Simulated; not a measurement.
## A self-consistent single point of Sc₂Co (I4/mcm, 6 atoms in the cell) with the unnamed code

Method of the run: PBEsol, PAW files made with PBE (plane waves; the unnamed code).

The input file:

Unnamed-code input:
```yaml
crystal:
  lattice:
    - [-3.15007600, 3.15007600, 2.82160300]
    - [3.15007600, -3.15007600, 2.82160300]
    - [3.15007600, 3.15007600, -2.82160300]
  atoms:
    - { symbol: Sc, position_ang: [2.02606588, -1.12401012, 2.82160300] }
    - { symbol: Sc, position_ang: [1.12401012, 4.27408612, 0.00000000] }
    - { symbol: Sc, position_ang: [1.12401012, 2.02606588, 2.82160300] }
    - { symbol: Sc, position_ang: [2.02606588, 1.12401012, 0.00000000] }
    - { symbol: Co, position_ang: [0.00000000, -0.00000000, 4.23240450] }
    - { symbol: Co, position_ang: [0.00000000, 0.00000000, 1.41080150] }
kpoints:
  mp_grid: { grid: [5, 5, 5] }
hamiltonian:
  xc: pbesol
  pseudopotentials: { paw: { folder: ./paw }, kind: paw }
scf:
  occupations: { method: fermi_dirac, width: 0.05 }
output:
  forces: true
  eigenvalues: true
  stress: true
```

The program printed (abridged):

```
WARN basis.ecutwfc = 420 eV, the default
Pseudopotentials: kind: paw
Pseudopotential: Sc, paw, valence charge 11
Pseudopotential: Co, paw, valence charge 17
Crystal: 6 atoms, lattice volume = 111.995 Å³
Basis set: ecut = 420 eV, 2185 PW (Γ), exchange–correlation on 72×72×72 points (8 copies of the dense FFT grid, shifted against one another)
Bands: 47, of which v1, the nominal top of the filled ones, is band 39 counted from 1 (38 counted from 0)
Symmetry: 16 space group operations
Space group: I4/mcm (ITA 140), of the structure as read, at distance tolerance 4.8e-5 Å
k-points: 18 of 125
PAW frozen core: Sc, regenerated for the run's functional, and the local potential with it
PAW frozen core: Co, regenerated for the run's functional, and the local potential with it
Initial density: superposition of atomic densities (chi_scale 0.1, normalization cell, long waves kept (reshape's long-wave potential 0.00 eV rms))
Initial wavefunctions: pseudopotential atomic-orbital guess
Eigensolver: davidson
Functional: x = pbesol(κ = 0.804, μ = 0.12345679012345678), c = pbesol(β = 0.046)
SCF iter   1: F=—  HF=-18633.761290 eV  |F-HF|=—  |Δ(HF+E_count)|=         —  Δρ=8.20e-2  dr2=5.38e0  ethr=3.10e-3  ⟨swp⟩=5.5  Hψ=2897  notcnv=0
all-band conjugate gradients solve this SCF's bands
preconditioner: auto → Kerker (q_TF=auto, 2.569 Å⁻¹)
SCF iter   2: F=—  HF=-18633.109719 eV  |F-HF|=—  |Δ(HF+E_count)|=   6.52e-1  Δρ=1.77e-2  dr2=5.85e-1  ethr=3.10e-3  ⟨swp⟩=2.0  Hψ=1364  notcnv=0
SCF iter   3: F=—  HF=-18633.023597 eV  |F-HF|=—  |Δ(HF+E_count)|=   8.61e-2  Δρ=1.37e-2  dr2=3.43e-1  ethr=7.50e-4  ⟨swp⟩=2.0  Hψ=1233  notcnv=0
SCF iter   4: F=—  HF=-18632.995763 eV  |F-HF|=—  |Δ(HF+E_count)|=   2.78e-2  Δρ=3.01e-3  dr2=1.50e-2  ethr=4.40e-4  ⟨swp⟩=2.0  Hψ=1043  notcnv=0
SCF iter   5: F=—  HF=-18632.994733 eV  |F-HF|=—  |Δ(HF+E_count)|=   1.03e-3  Δρ=8.67e-4  dr2=6.13e-4  ethr=1.93e-5  ⟨swp⟩=1.8  Hψ=990  notcnv=0
SCF iter   6: F=—  HF=-18632.994707 eV  |F-HF|=—  |Δ(HF+E_count)|=   2.58e-5  Δρ=2.38e-4  dr2=7.69e-5  ethr=7.86e-7  ⟨swp⟩=2.2  Hψ=1025  notcnv=0
SCF iter   7: F=—  HF=-18632.994692 eV  |F-HF|=—  |Δ(HF+E_count)|=   1.47e-5  Δρ=8.08e-5  dr2=9.71e-6  ethr=9.86e-8  ⟨swp⟩=2.0  Hψ=900  notcnv=0
SCF iter   8: F=—  HF=-18632.994691 eV  |F-HF|=—  |Δ(HF+E_count)|=   8.39e-7  Δρ=1.07e-5  dr2=1.64e-7  ethr=1.24e-8  ⟨swp⟩=1.5  Hψ=876  notcnv=0
SCF iter   9: F=-18632.994691 eV  HF=-18632.994691 eV  |F-HF|=7.08e-9  |Δ(HF+E_count)|=   2.36e-8  Δρ=3.17e-6  dr2=1.40e-8  ethr=1.28e-10  ⟨swp⟩=4.3  Hψ=2618  notcnv=0
SCF 1 converged in 9 iterations: F = -18632.994691 eV  dr2 = 1.40e-8
SCF converged after 9 iterations
Free energy (F): -18632.994691 eV
Harris-Foulkes:  -18632.994691 eV  (|F-HF|=7.08e-9)
Internal energy: -18632.930668 eV  (E = F + TS)
E sigma→0 (E₀):  -18632.962680 eV
Entropy (-TS):   -0.064023 eV (-10.670 meV/atom)
Fermi energy:    11.674301 eV
--- Per-component energies (eV) ---
  E_band       = -1271.765886
  E_kinetic    = 1416.103895
  E_local      = -10744.745911  (includes V_loc(G=0)·N_el)
  E_nonlocal   = 1449.446247
  E_hartree    = 4533.511760
  E_xc         = -522.899641
  E_vxc        = -656.121963  (∫ρ·V_xc dr)
  E_paw        = -6948.363871  (= ΣΔE_a)
  E_vpaw       = -1803.477867  (= ΣTr[D̂ρ^β])
  E_aug_tail   = 0.000129  (compensation charges beyond the density's cutoff)
  E_ewald      = -7816.876215
  E_core_change = 0.892940  (= ΣΔE_core)
  E_smearing   = -0.064023  (= −TS)
  E_closure    = 0.000000  (closes the sum)
  Σ components = -18632.994691   (vs F -18632.994691, Δ=0.00e0)
--- Forces (eV/Å), atoms counted from 1 ---
  atom   1  Sc    -0.04187713    -0.04187713    -0.00000000
  atom   2  Sc     0.04187713     0.04187713     0.00000000
  atom   3  Sc     0.04187713    -0.04187713    -0.00000000
  atom   4  Sc    -0.04187713     0.04187713    -0.00000000
  atom   5  Co    -0.00000000     0.00000000     0.00000000
  atom   6  Co    -0.00000000     0.00000000     0.00000000
  max |Σ_I F_I| component: 1.39e-17 eV/Å
--- Stress (GPa, compression-positive) ---
       -3.868366       0.000000       0.000000
        0.000000      -3.868366       0.000000
        0.000000      -0.000000      -4.144442
  P = ⅓ Tr σ = -3.9604 GPa (-39.604 kbar)
  The stress holds the Pulay correction. Without it, at fixed plane waves, as pw.x and ABINIT print it: P = -3.9808 GPa
--- Band table (eV; the first three rows and the last of 18) ---
  k-point 0: bands = ["-82.5085", "-82.5052", "-45.9635", "-45.9635", "-45.9594", "-45.9594", "-45.9351", "-45.8903", "-37.4553", "-37.4039", "-37.3765", "-37.3765", "-16.3702", "-16.2818", "-16.2818", "-16.2204", "-16.2204", "-16.2109", "-16.1330", [...]
  k-point 1: bands = ["-82.5085", "-82.5052", "-45.9637", "-45.9635", "-45.9594", "-45.9593", "-45.9352", "-45.8903", "-37.4485", "-37.4063", "-37.3803", "-37.3763", "-16.3482", "-16.2900", "-16.2834", "-16.2709", "-16.2108", "-16.1473", "-16.1111", [...]
  k-point 2: bands = ["-82.5085", "-82.5052", "-45.9639", "-45.9635", "-45.9594", "-45.9593", "-45.9352", "-45.8902", "-37.4334", "-37.4129", "-37.3883", "-37.3762", "-16.3023", "-16.2968", "-16.2860", "-16.2819", "-16.1826", "-16.1627", "-16.0841", [...]
  k-point 17: bands = ["-82.5085", "-82.5052", "-45.9639", "-45.9639", "-45.9593", "-45.9593", "-45.9354", "-45.8902", "-37.4188", "-37.4136", "-37.4007", "-37.3759", "-16.3699", "-16.3648", "-16.2362", "-16.2352", "-16.2164", "-16.1814", [...]
```

The run converged in 9 iterations.

The starting cell comes from a database of computed structures (which also holds hypothetical and non-ambient phases and stackings), without a prior relaxation at this level. Its lattice was rescaled by a random factor within 2.5 % of one. Spin polarisation is off. With a pressure of about -4 GPa the cell is away from its equilibrium volume at this level. The unnamed code's pressure includes its estimate of the finite-basis (Pulay) stress.
